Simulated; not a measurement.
The structure below was relaxed with PBEsol, no SOC.

```
CELL_PARAMETERS angstrom
      4.98264     0.00000     0.00000
      0.00000     4.98264     0.00000
      0.00000     0.00000    11.51089
ATOMIC_POSITIONS crystal
  Zr 0.00000 0.00000 0.00000
  Zr 0.00000 0.00000 0.50000
  Pb 0.50000 0.50000 0.63593
  Pb 0.50000 0.50000 0.36407
  Te 0.50000 0.00000 0.00000
  O  0.50000 0.00000 0.50000
  Te 0.00000 0.00000 0.74059
  Te 0.00000 0.00000 0.25941
  Te 0.00000 0.50000 0.00000
  O  0.00000 0.50000 0.50000
```

Problem. Find the space group and the Wyckoff positions.

Solution. Space group P4/mmm (No. 123); a = 4.983 Å, b = 4.983 Å, c = 11.511 Å, α = 90.00°, β = 90.00°, γ = 90.00°

```csv
atom,site,symmetry,x,y,z
Zr,1a,4/mmm,0.0000,0.0000,0.0000
Zr,1b,4/mmm,0.0000,0.0000,0.5000
Pb,2h,4mm,0.5000,0.5000,0.3641
Te,2f,mmm.,0.0000,0.5000,0.0000
O,2e,mmm.,0.0000,0.5000,0.5000
Te,2g,4mm,0.0000,0.0000,0.2594
```

Problem. Describe the coordination.

Solution. The crystal has 10 atoms in its conventional cell. Cell: a = b = 4.983 Å, c = 11.511 Å, α = β = γ = 90.00°. Zr1 is coordinated by 4 Te at 2.491 Å and 2 Te at 2.986 Å (octahedral). Zr2 is surrounded by 4 O at 2.491 Å and 2 Te at 2.769 Å (octahedral). Pb sees 4 O at 2.942 Å and 1 Pb at 3.129 Å. Te1 has 2 Zr at 2.491 Å (linear). O sees 2 Zr at 2.491 Å (linear) and 4 Pb at 2.942 Å. Te2 is surrounded by 1 Zr at 2.769 Å and 1 Zr at 2.986 Å (linear). (Neighbours: the shortest contacts only; longer ones, such as Zr–Pb at 3.855 Å, are left out.)

Each cell is one ordered arrangement of few atoms, which overstates ordering effects compared with a random alloy. Whether these cells are dynamically stable was not tested. The final runs are not spin-polarised. The cell was made from PbZrO3 by this change: x(Te) = 0.667, 10 atoms, P4/mmm. Many cubic perovskites are stable only at high temperature; tilts and polar distortions were not tested.
